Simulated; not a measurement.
Take MgO in the rock salt structure (space group Fm-3m, No. 225; a = 4.2537 Å) as the base. Axes: x, y, z lie along the cube axes.

Computed with PBE (PAW; 420 eV plane waves; spin-orbit coupling left out).

For the base:

The valence-band top at Γ is 0.00, 0.00, 0.00 eV.

Now apply this change: compressive biaxial strain of 2.00 % in the plane normal to [001], as in epitaxy on a mismatched substrate; the out-of-plane cell vector and the atoms relax.

**Question.** How does this affect the energy relative to the base?

**Answer.** The energy goes up by 7.8 meV/atom.

**Question.** How does this affect the valence-band top at Γ?

**Answer.** The valence-band top at Γ (three highest levels, from the VBM) changes from 0.00, 0.00, 0.00 eV to 0.00, -0.07, -0.07 eV.

**Question.** What does the calculation give for the hole mass after the change?

**Answer.** The hole mass amounts to 0.37 mₑ out of plane, 2.2 mₑ in plane (at Γ).

**Question.** What does the calculation give for the ratio −ε⊥/ε∥ after the change?

**Answer.** The ratio −ε⊥/ε∥ amounts to 0.72.

The levels and masses belong to the bands next to the band gap. Effective masses come from finite differences of ±0.01 Å⁻¹. Stability against distortions was not tested.
